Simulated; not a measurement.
Data:

```
ZnTe
1.0
    0.00000     2.89133     3.05735
    3.05735     0.00000     3.05735
    3.05735     2.89133     0.00000
Te Zn
1 1
Direct
  0.75000   0.75000   0.75000
  0.00000   0.00000   0.00000
```

No spin polarisation.

Method: r2SCAN/PAW, spin-orbit coupling left out, earlier PAW set. k-mesh 9×9×9 (Γ-centred); smearing 0.05 eV (Fermi–Dirac).

Q: What gap character does the calculation give?

A: Direct at Γ.

Q: Predict the hole mass (principal values).

A: 0.12, 0.40, 0.40 mₑ (at Γ).

Q: What pressure (mean of the normal stresses, compression positive) does the calculation give?

A: 3.10 GPa.

Spin-orbit coupling, missing from the scalar runs, can matter with Te. The cells carry an imposed strain or load. Masses are band curvatures over ±0.01 Å⁻¹ around the edge. No phonon test of stability was made. The cell was made from ZnTe in the zinc blende structure (space group F-43m, No. 216) by this change: uniaxial strain ε_yy = −5.43 %.
